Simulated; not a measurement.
```
CELL_PARAMETERS angstrom
      7.31429    -0.02024     0.00166
     -0.01749     6.23073     0.00070
      0.00134     0.00065     5.89985
ATOMIC_POSITIONS crystal
  Zn 0.02975 0.35892 0.97534
  Zn 0.47062 0.30667 0.97690
  Zn 0.22454 0.85624 0.03358
  Zn 0.77717 0.80771 0.97790
  Zn 0.24671 0.12761 0.53786
  Zn 0.75482 0.17661 0.47936
  Zn 0.46935 0.68290 0.47866
  Zn 0.02699 0.68291 0.53595
  S  0.02188 0.34204 0.37430
  S  0.48323 0.32286 0.37140
  O  0.24023 0.83853 0.38384
  S  0.75813 0.81971 0.37346
  O  0.23788 0.15479 0.88008
  S  0.76004 0.17189 0.87217
  S  0.48056 0.67436 0.87682
  O  0.01810 0.67625 0.88040
```

The mixing enthalpy is taken against the end members in the wurtzite type (which need not be the stable form of ZnS), relaxed in the same cell and mesh.

Levels used, each named beside its values: PBE (plane waves to 420 eV, PAW); HSE06 (plane waves to 420 eV, PAW). Geometries and values that name no level are of the first. No spin–orbit coupling; PBE gaps are too small against experiment. Its k-point mesh 3×4×4, Fermi–Dirac width 0.01 eV. HSE06 ran on meshes of its own (2×3×3); its edges and gaps are taken over the mesh and over extra points off it, mostly where PBE has its edges.

Problem. Give the composition and order of this alloy cell, and its volume, bond lengths, mixing enthalpy and gap.

Solution. A 16-atom cell of Zn(O,S) started in the wurtzite structure, site fractions O 0.375, S 0.625, short-range order -0.07 in the first shell of the mixed sites (0 is random, a negative value favours unlike neighbours), space group P1 at the end.
```
Property                                                                                          Result
----------------------------------------------------------  --------------------------------------------
volume per atom                                                                                 16.80 Å³
S–Zn bonds                                                  2.342 Å on average, from 2.281 to 2.395 (20)
O–Zn bonds                                                  2.045 Å on average, from 2.018 to 2.083 (12)
mixing enthalpy per site of the mixed sublattice                                                 124 meV
departure of the mean lattice parameter from Vegard's line                                        -0.3 %
PBE gap over the mesh and listed points off it                                                   1.18 eV
HSE06 gap (2×3×3 mesh)                                                                           2.44 eV
gap bowing from this cell (PBE)                                                                   1.7 eV
gap bowing from this cell (HSE06)                                                                 2.3 eV
```
